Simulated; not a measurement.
**Thickness series in V**

The parent structure is V in the bcc (W type) structure (space group Im-3m, No. 229).

```yaml
crystal:
  lattice:
    - [-1.49857, 1.49857, 1.49857]
    - [1.49857, -1.49857, 1.49857]
    - [1.49857, 1.49857, -1.49857]
  atoms:
    - { symbol: V, position: [0.00000, 0.00000, 0.00000] }
```

Cartesian axes are those of the cell as printed.

Free-standing slabs (1 atom(s) a layer) normal to [110] with 15 Å of vacuum; in-plane cell held at bulk.

The values are results of PBE (plane waves to 420 eV, PAW, no spin-orbit coupling), not measurements.

Notes on the quantities. excess energy per area of both faces: slab less bulk energy over the cell's area: twice a surface energy; uncertain by up to 0.2 J/m²; layer's space group: with vacuum.

| case | thickness between the outermost nuclei | excess energy per area of both faces | shortest interatomic distance | layer's space group |
|---|---|---|---|---|
| base | – | – | 259.6 pm | – |
| 1 layer | – | – | 259.6 pm | Cmmm (No. 65) |
| 2 layers | 1.87 Å | 4.91 J/m² | 239.8 pm | Cmme (No. 67) |
| 3 layers | 4.07 Å | 4.9 J/m² | 252.6 pm | Cmmm (No. 65) |
| 4 layers | 6.08 Å | 4.8 J/m² | 248.2 pm | Cmme (No. 67) |
| 5 layers | 8.21 Å | 4.8 J/m² | 249.6 pm | Cmmm (No. 65) |
| 6 layers | 10.34 Å | 4.9 J/m² | ? | Cmme (No. 67) |
| 7 layers | 12.46 Å | 4.8 J/m² | 249.3 pm | Cmmm (No. 65) |

Task: Complete the table.

Result: 
- 6 layers, shortest interatomic distance: 249.5 pm

The excess energy carries the mismatch between the slab's and the bulk's meshes. No phonon test of stability was made. Starting moments died away, wholly or in part, for the base; another magnetic solution may exist. The final runs are not spin-polarised.

The program is a first-principles code.
